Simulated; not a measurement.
ZnSe under load (space group I-4m2), the program with PBEsol with spin-orbit coupling, rigid bands. Condition of this run: uniaxial stress zz = 2 GPa (compression positive) (the target of the relaxation). Band gap 1.05 eV, N_c = 7.79e17 cm⁻³ and N_v = 6.22e18 cm⁻³ at 300 K, conductivity masses along y (a = (0.00, 2.87, 2.69) Å; b = (2.87, 0.00, 2.69) Å; c = (2.87, 2.87, 0.00) Å) of 0.103 mₑ (electrons) and 0.605 mₑ (holes). Take k_BT = 0.02585 eV.

Q: Find the intrinsic carrier density and the intrinsic Fermi level.

A: n_i = √(N_c N_v) exp(−E_g/2k_BT) = 2.20e18 × exp(−20.31) = 3.3e9 cm⁻³. The level lies (k_BT/2) ln(N_v/N_c) = 27 meV from mid-gap (positive towards the conduction band). Each 0.1 eV added to the gap lowers n_i by a factor of 6.9.

Q: A film of it is 8 nm thick, with its normal along the direction named. Estimate the confinement energies in an infinite well.

A: ħ²π²/(2m t²) = 0.376 eV·nm²/(m/mₑ × t²) gives 57.0 meV for electrons and 9.71 meV for holes, so the gap would widen to about 1.12 eV. Finite barriers and nonparabolic bands lower this, and with several valleys or bands the heaviest mass along the normal sets the lowest level, not this average.

Q: What thermal injection velocity √(2k_BT/πm) limits a ballistic channel along the direction named?

A: 1.68e7 cm/s for electrons and 6.92e6 cm/s for holes, a ratio of √(m_h/m_e) = 2.42, for dilute carriers.

Rigid bands with the computed gap; masses take one relaxation time for all states.
